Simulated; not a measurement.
AlB2-type AlB2 was calculated with BLYP (plane waves, PAW).

Run with plane-wave cutoff 520 eV, 24×24×18 k mesh (along the axes of the cell as run), Fermi–Dirac smearing 0.05 eV, scalar-relativistic PAW data made under PBE.

Shape and atoms are relaxed at each volume.

Pressure at four volumes; x = ln(V/8.788 Å³). One pressure is withheld.

```csv
V (Å³/atom),x,P (GPa)
8.436,-0.0409,?
8.612,-0.0202,3.35
8.788,0.0000,0.00
9.140,0.0393,-5.73
```

### Question
Pass a parabola P(x) through the three rows shown, estimate the bulk modulus and its pressure derivative near zero pressure, and predict the withheld pressure.

### Answer
Slopes between the rows: (0.00 − (3.35))/(0.0000 − (-0.0202)) = -165.84 and (-5.73 − (0.00))/(0.0393 − (0.0000)) = -145.80 GPa. Their difference over the span 0.0595 is c = 20.04/0.0595 = 336.8 GPa, so P(x) = 3.35 + (-165.84)(x − (-0.0202)) + 336.8 (x − (-0.0202))(x − (0.0000)). At the middle row B = −dP/dx = −[-165.84 + 336.8 × 0.0202] = 159.0 GPa, and B′ = dB/dP = 2c/B = 4.2. At x = -0.0409 the parabola gives 7.07 GPa; the run gives 7.07 GPa. The Birch–Murnaghan fit to the energies at all volumes has B0 = 159 GPa and B′ = 4.3.

Measured, for comparison: bulk modulus 170 ± 1 GPa (300 K, not corrected to a static lattice, Al-deficient sample, Al0.89B2; as tabulated in Loa et al. (2002), arXiv:cond-mat/0206051). Computed (rounded) less measured: bulk modulus -6 %.

Note: the bulk modulus comes from volumes at which shape and atoms were relaxed.
